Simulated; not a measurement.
# A computed series for TiAl3: response to strain

The parent structure is TiAl3 (space group I4/mmm, No. 139; a = 3.846 Å, c = 8.620 Å). Axes: x, y, z lie along a, b, c of the conventional cell.

Strains are applied to the cell and any free atomic positions relax; under biaxial strain the out-of-plane vector relaxes too.

Calculations: DFT with PBE, PAW potentials and a 420 eV plane-wave cutoff, no SOC.

Notes on the quantities. energy relative to the base: free energy F; pressure: mean of the normal stresses, compression positive.

```json
[
 {"variant": "base", "space group": "I4/mmm (No. 139)", "energy relative to the base": "0 meV/atom", "pressure": "0.0 GPa", "shortest interatomic distance": "2.719 Å"},
 {"variant": "biaxial strain −2.43 %, plane normal [001], relaxed out of plane", "space group": "I4/mmm (No. 139)", "energy relative to the base": "+16 meV/atom", "pressure": "4.8 GPa", "shortest interatomic distance": "___"},
 {"variant": "biaxial strain −1.20 %, plane normal [001], relaxed out of plane", "space group": "I4/mmm (No. 139)", "energy relative to the base": "+3.9 meV/atom", "pressure": "2.2 GPa", "shortest interatomic distance": "2.687 Å"},
 {"variant": "biaxial strain +1.63 %, plane normal [001], relaxed out of plane", "space group": "I4/mmm (No. 139)", "energy relative to the base": "+6.5 meV/atom", "pressure": "-2.6 GPa", "shortest interatomic distance": "2.764 Å"},
 {"variant": "biaxial strain +1.91 %, plane normal [001], relaxed out of plane", "space group": "I4/mmm (No. 139)", "energy relative to the base": "+8.9 meV/atom", "pressure": "___", "shortest interatomic distance": "2.771 Å"},
 {"variant": "isotropic strain −1.20 %", "space group": "I4/mmm (No. 139)", "energy relative to the base": "+7.1 meV/atom", "pressure": "4.1 GPa", "shortest interatomic distance": "2.687 Å"},
 {"variant": "isotropic strain −0.52 %", "space group": "I4/mmm (No. 139)", "energy relative to the base": "___", "pressure": "1.7 GPa", "shortest interatomic distance": "2.705 Å"},
 {"variant": "isotropic strain +0.59 %", "space group": "I4/mmm (No. 139)", "energy relative to the base": "___", "pressure": "-1.8 GPa", "shortest interatomic distance": "2.735 Å"},
 {"variant": "isotropic strain +5.00 %", "space group": "I4/mmm (No. 139)", "energy relative to the base": "+102 meV/atom", "pressure": "-11.4 GPa", "shortest interatomic distance": "2.855 Å"},
 {"variant": "tensor shear ε_yz = +0.98 %", "space group": "C2/m (No. 12)", "energy relative to the base": "+1.8 meV/atom", "pressure": "0.0 GPa", "shortest interatomic distance": "2.715 Å"}
]
```

Some entries are withheld; estimate them.


- biaxial strain −2.43 %, plane normal [001], relaxed out of plane, shortest interatomic distance: 2.653 Å
- biaxial strain +1.91 %, plane normal [001], relaxed out of plane, pressure: -3.0 GPa
- isotropic strain −0.52 %, energy relative to the base: +1.3 meV/atom
- isotropic strain +0.59 %, energy relative to the base: +1.6 meV/atom

Without a gap, meshes like the base's 17×17×17 leave anisotropic stresses uncertain by several tenths of a GPa, and small strain energies with them. Stability against distortions was not tested. The final runs are not spin-polarised.
